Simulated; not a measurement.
A structure of fcc La (1 1 1) on silicon (1 1 1) (film strained to the substrate, faces as cut) off equilibrium:

```
CELL_PARAMETERS angstrom
      3.86787     0.00000    -0.02539
      1.93394     3.34968    -0.01317
     -1.13558     1.11322    25.48567
ATOMIC_POSITIONS crystal
  Si 0.47916 0.27726 0.04449
  Si 0.55175 0.20544 0.13639
  Si 0.90056 0.52765 0.16683
  Si 0.94001 0.49678 0.25976
  Si 0.28779 0.81986 0.29067
  Si 0.32632 0.78922 0.38372
  Si 0.67422 0.11242 0.41474
  Si 0.71611 0.08411 0.50808
  Si 0.06625 0.40784 0.53879
  Si 0.17331 0.41000 0.62994
  La 0.88288 0.05895 0.70934
  La 0.34634 0.37774 0.83778
  La 0.77412 0.63767 0.96466
```

These are PBE (plane waves to 420 eV, PAW) values and carry that method's errors. No spin–orbit coupling; the runs are not spin-polarised. Its k-point mesh 9×9×1, Fermi–Dirac width 0.05 eV.

Question: What forces act on the atoms (eV/Å, in the order given), and what is the pressure?

Answer: 
```tsv
atom	Fx	Fy	Fz
Si1	0.005	-0.028	0.542
Si2	-0.018	0.002	-0.184
Si3	-0.015	0.046	0.117
Si4	-0.018	0.013	0.030
Si5	0.016	0.001	0.041
Si6	-0.009	0.002	-0.011
Si7	0.050	0.016	0.025
Si8	0.101	0.016	-0.163
Si9	0.022	0.023	0.117
Si10	-0.044	-0.016	-0.514
La11	-0.023	-0.024	0.725
La12	-0.048	-0.043	0.010
La13	-0.021	-0.008	-0.735
```

Pressure: -0.56 GPa.
